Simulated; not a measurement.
**Pt on the 1x1 (110) surface of zinc-blende GaAs (cut with top plane As + Ga), one in a 2x1 cell, started at the site 'hollow As'**

Host crystal: zinc-blende GaAs, with a band gap (PBE, scalar-relativistic without spin-orbit coupling).

Method: PBE (plane waves to 420 eV, PAW).

Model: 21-atom slab, 8.6 Å thick at the start under the adsorbate (thin: gaps and levels are the slab's own), 3x4x1 mesh, Fermi-Dirac 0.01 eV, dipole correction, 8 atoms held, the rest relaxed; held to the start's symmetry, so lower structures may exist; spin-polarised, no spin-orbit, no U, no dispersion correction. The starting moment vanished. At the end it is bonded to 3 As + 3 Ga. In PBE it is, or lies within 0.03 eV of, the lowest of the starts that converged.

- energy of the end state, in which the adsorbate ended below the top plane of the host, against an atom of fcc Pt = 0.80 eV
- change of the step from the bottom to the top vacuum level, against the clean slab = -0.015 eV
- energy released by relaxation = 2.93 eV
- height of the binding atom over the mean of the host atoms within 0.3 Å of the top one = -0.925 Å
- magnetic moment of the cell = 0.00 μB
- largest move of a host atom = 0.26 Å
- note = in the relaxation the adsorbate moved 1.1 Å sideways from its starting site, and 3.3 Å in all as it sank into the surface
- cost = roughly 2.4 core-hours

A negative adsorption energy means that the adsorbate is more stable on the surface than in its reference.
